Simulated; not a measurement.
Functionals compared on a constructed model of the (000-1) surface of wurtzite GaN, N-terminated, 2x2 Al adatom at H3 (bottom of the slab: 3 H on 4 bottom sites), in the program (plane waves, PAW). The structure was relaxed with PBE; the other rows are single points on it. Cutoff 420 eV (500 eV for r2SCAN).

Set-up: 44 atoms, 13.6 Å thick at the start with caps and adatoms (thin: gaps and levels are the slab's own); mesh 4x4x1; 0.025 eV smearing; dipole correction on; 8 atoms held, the rest relaxed; symmetry of the start imposed; no spin, no spin-orbit, no U. In PBE it is, or lies within 0.01 eV a 1x1 cell of, the lowest of the 2 structures of its composition computed so far; subsurface sites and larger cells were not tried. These notes are the PBE run's.

```
functional  gap of the slab on its k-mesh (eV)  highest filled level below the top vacuum level (eV)         rough cost of the single point
----------  ----------------------------------  ----------------------------------------------------  -------------------------------------
PBE                                       1.13                                                  4.54                                      –
r2SCAN                                    1.45                                                  4.64  about 8 core-minutes (a rough figure)
```

The program is a first-principles code.
